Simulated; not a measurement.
The reference is SnO2 in the rutile structure (space group P4_2/mnm, No. 136; a = 4.828 Å, c = 3.238 Å). Axes: x, y, z lie along a, b, c of the conventional cell.

The values are results of plane-wave PAW DFT at the PBE level (unnamed code 420 eV), without spin-orbit coupling, not measurements.

Strains are applied to the cell and any free atomic positions relax; under biaxial strain the out-of-plane vector relaxes too.

One change was made to it. Results:

The width of the top valence band increases by 0.02 eV (1.18 eV → 1.20 eV); the hole mass comes out as 1.6 mₑ out of plane, 1.3 mₑ in plane (at Γ); the shortest interatomic distance decreases by 0.045 Å to 2.044 Å; the gap character is still direct at Γ.

Which change produced these results?
A. biaxial strain −1.20 %, plane normal [001], relaxed out of plane
B. biaxial strain −2.40 %, plane normal [001], relaxed out of plane
C. biaxial strain −0.60 %, plane normal [001], relaxed out of plane
D. biaxial strain −1.80 %, plane normal [001], relaxed out of plane

B, biaxial strain −2.40 %, plane normal [001], relaxed out of plane. For comparison, the hole mass in the other runs: biaxial strain −1.20 %, plane normal [001], relaxed out of plane gives 1.8 mₑ out of plane, 1.3 mₑ in plane (at Γ); biaxial strain −1.80 %, plane normal [001], relaxed out of plane gives 1.7 mₑ out of plane, 1.3 mₑ in plane (at Γ); biaxial strain −0.60 %, plane normal [001], relaxed out of plane gives 1.8 mₑ out of plane, 1.3 mₑ in plane (at Γ).

Effective masses come from finite differences of ±0.01 Å⁻¹. No phonon test of stability was made.
